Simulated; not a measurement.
```xyz
30
Lattice="4.0246 0.0000 0.0000 0.0000 4.0246 0.0000 0.0000 0.0000 24.0953" Properties=species:S:1:pos:R:3 pbc="T T T"
Sr     0.0000     0.0000     0.1784
O      2.0123     2.0123    -0.0391
Ti     2.0123     2.0123     2.0035
O      2.0123     0.0000     1.8662
O      0.0000     2.0123     1.8662
K      0.0000     0.0000     3.8872
O      2.0123     2.0123     3.9598
Ta     2.0123     2.0123     5.9130
O      2.0123     0.0000     5.9711
O      0.0000     2.0123     5.9711
K      0.0000     0.0000     7.9532
O      2.0123     2.0123     7.9962
Ta     2.0123     2.0123     9.9478
O      2.0123     0.0000    10.0079
O      0.0000     2.0123    10.0079
K      0.0000     0.0000    11.9908
O      2.0123     2.0123    12.0312
Ta     2.0123     2.0123    13.9831
O      2.0123     0.0000    14.0432
O      0.0000     2.0123    14.0432
K      0.0000     0.0000    16.0245
O      2.0123     2.0123    16.0664
Ta     2.0123     2.0123    18.0201
O      2.0123     0.0000    18.0793
O      0.0000     2.0123    18.0793
K      0.0000     0.0000    20.0454
O      2.0123     2.0123    20.1014
Ta     2.0123     2.0123    22.0752
O      2.0123     0.0000    22.1512
O      0.0000     2.0123    22.1512
```

All values below come from PBE (plane waves to 420 eV, PAW). No spin–orbit coupling; the runs are not spin-polarised. Its k-point mesh 9×9×2, Fermi–Dirac width 0.05 eV.

**Question.** This cell holds two materials in layers. Name them, and give the strain, in plane and along the normal, of the thinner layer's material when its cubic bulk is held on this in-plane lattice and left free along the normal.

**Answer.** A (001) superlattice of 1 unit cells of SrTiO3 and 5 of KTaO3 (both in the cubic perovskite type), in-plane lattice that of KTaO3; the cell holds Sr1O18Ti1K5Ta5 (untilted, as the cell's symmetry holds it, where a distortion can lie lower).
| Item | Result |
|---|---|
| strain of bulk SrTiO3 held on this lattice, in plane and along the normal | +2.24 %, then -1.30 % |
